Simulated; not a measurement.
**Effective masses and thermopower of InP under load (space group Imm2)**

Data:

```xyz
2
Lattice="0.0542 2.9930 2.8775 2.9930 0.0542 2.8775 3.0472 3.0472 0.0000" Properties=species:S:1:pos:R:3 pbc="T T T"
In     0.0000     0.0000     0.0177
P      1.5236     1.5236     1.4210
```

The numbers are results of r2SCAN with spin-orbit coupling, rigid bands (plane waves, PAW), not measurements. Condition of this run: uniaxial stress along [110] of -3 GPa (compression positive) (the target of the relaxation). Cell: cell and atoms relaxed with PBEsol, then loaded as said.

```yaml
band_gap: 0.88 eV
electron conductivity mass (300 K, dilute): 0.085 (x), 0.085 (y), 0.078 (z) mₑ
hole conductivity mass (300 K, dilute): 0.51 (x), 0.51 (y), 0.35 (z) mₑ
effective density of states N_c (300 K): 5.6e17 cm⁻³
effective density of states N_v (300 K): 7.5e18 cm⁻³
density_of_states_mass_electrons: 0.079 mₑ
density_of_states_mass_holes: 0.45 mₑ
Seebeck coefficient, n-type 1e19 cm⁻³, 300 K: -56 μV/K
Seebeck coefficient, p-type 1e19 cm⁻³, 300 K: 261 μV/K
best p-type power factor at 300 K for τ = 10 fs (best axis; densities from 1e16 to 1e21 cm⁻³ tried, whether or not they can be reached): 10.3 μW/(cm·K²) at 3e20 cm⁻³
```

Rigid bands; masses and Seebeck coefficients take one relaxation time τ for all states and one kind of carrier; polarons and phonon drag are left out. x, y and z are the cubic axes, not the principal ones: the load lies midway between x and y, which keeps these two equal, while the conductivities along [110] and [1-10] differ, most strongly for holes. Geometry: cell and atoms relaxed with PBEsol.

This is ordinary zinc-blende InP (space group No. 216 without load), pulled along [110]; the load alone lowers its symmetry to Imm2.
